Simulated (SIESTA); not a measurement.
SIESTA run on PbO (P1, 8 atoms in the cell): relaxation of cell and atoms.

Method of the run: GGA PBEsol, numerical atomic orbitals DZP, PseudoDojo PBEsol standard norm-conserving potentials (rewritten from UPF to PSML) (SIESTA).

```
CELL_PARAMETERS angstrom
      5.79079     0.00000     0.00000
      0.00000     5.95512     0.00000
      0.00000     0.00000     5.45170
ATOMIC_POSITIONS crystal
  Pb 0.48740 0.26743 0.75707
  Pb 0.51923 0.71735 0.25782
  Pb 0.01842 0.27367 0.24349
  Pb 0.96935 0.72986 0.74024
  O  0.11507 0.37564 0.87730
  O  0.88907 0.61646 0.35699
  O  0.38629 0.39548 0.37111
  O  0.61516 0.62411 0.87410
```

Reference input (self-consistent single point, DFT, GGA PBEsol, numerical atomic orbitals DZP, PseudoDojo PBEsol standard norm-conserving potentials (rewritten from UPF to PSML)): XC.functional = GGA; XC.authors = PBEsol; potentials = PseudoDojo PBEsol standard; PAO.BasisSize = DZP; PAO.EnergyShift = 0.01 Ry; MeshCutoff = 300 Ry; kgrid.MonkhorstPack = 3 3 3; OccupationFunction = FD; ElectronicTemperature = 116.05 K; MaxSCFIterations = 150; SCF.Mixer.Method = Pulay; SCF.Mixer.Weight = 0.1. This run's input differs from it in these lines:

```diff
@@ -47,2 +47,7 @@
 Diag.ParallelOverK           true
+MD.TypeOfRun                 Broyden
+MD.Steps                     40
+MD.MaxForceTol               0.02 eV/Ang
+MD.VariableCell              true
+MD.MaxStressTol              0.05 GPa
 WriteForces                  true
```

The program printed (abridged):

```
        iscf     Eharris(eV)        E_KS(eV)     FreeEng(eV)     dDmax    Ef(eV) dHmax(eV)
   scf:    1    -9361.762851    -9371.256351    -9371.256351  0.415844 -5.673154 11.226924
   scf:    2    -9384.011881    -9378.228835    -9378.228835  0.049143 -4.991929  6.837950
   scf:    3    -9383.550129    -9382.942162    -9382.942162  0.080473 -3.975148  1.742958
   scf:    4    -9376.013481    -9380.796159    -9380.796159  0.107940 -4.899292  5.593971
   scf:    5    -9384.226924    -9383.234281    -9383.234281  0.056991 -4.428740  0.822872
   [... 5 lines left out ...]
   scf:   11    -9383.292976    -9383.292987    -9383.292987  0.000318 -4.405069  0.007613
   scf:   12    -9383.292994    -9383.292992    -9383.292992  0.000144 -4.404070  0.001918
   scf:   13    -9383.292993    -9383.292992    -9383.292992  0.000119 -4.403402  0.000262
   scf:   14    -9383.292992    -9383.292992    -9383.292992  0.000003 -4.403375  0.000238
SCF Convergence by DM+H criterion
max |DM_out - DM_in|         :     0.0000028122
max |H_out - H_in|      (eV) :     0.0002382304
SCF cycle converged after 14 iterations

Using DM_out to compute the final energy and forces

siesta: E_KS(eV) =            -9383.2930

siesta: E_KS - E_eggbox =     -9383.2930

siesta: Atomic forces (eV/Ang):
     1   -0.660454    1.115278   -0.137602
   [... lines left out ...]
siesta: Pressure (static):        -33.75077176  kBar
siesta: Pressure (total):        -33.75077176  kBar
No target stress found, assuming hydrostatic MD.TargetPressure.
Target stress (kBar)
outcell: Cell volume (Ang**3)        :    167.0861
        iscf     Eharris(eV)        E_KS(eV)     FreeEng(eV)     dDmax    Ef(eV) dHmax(eV)
siesta: Pressure (static):         -0.32187586  kBar
siesta: Pressure (total):         -0.32187586  kBar
outcell: Cell volume (Ang**3)        :    167.0861
siesta: FreeEng =     -9383.534654
   [... lines left out ...]
              0.005   0.005   0.005   0.005   0.005
   6  6.441   1.713   0.051   1.650   1.643   1.656  -0.097  -0.100  -0.100
              0.005   0.005   0.005   0.005   0.005
   7  6.440   1.714   0.051   1.646   1.643   1.658  -0.097  -0.100  -0.100
              0.005   0.005   0.005   0.005   0.005
   8  6.442   1.714   0.051   1.650   1.644   1.655  -0.098  -0.101  -0.099
              0.005   0.005   0.005   0.005   0.005

mulliken: Qtot =       80.000

Mulliken Atomic Populations:
Atom #   charge [q] valence [e]  Species
     1     0.435139   13.564861  Pb
     2     0.447814   13.552186  Pb
     3     0.436151   13.563849  Pb
     4     0.443037   13.556963  Pb
     5    -0.439338    6.439338  O
     6    -0.440946    6.440946  O
     7    -0.440316    6.440316  O
     8    -0.441541    6.441541  O
 Total    -0.000000
```

The relaxation ended unconverged. 

The starting cell comes from a database of computed structures (which also holds hypothetical and non-ambient phases and stackings), without a prior relaxation at this level. Its atoms were displaced at random from the sites of space group no. 29. Values carry the incompleteness of an atom-centred basis.

Cost on one core of a shared machine: roughly 10 min.
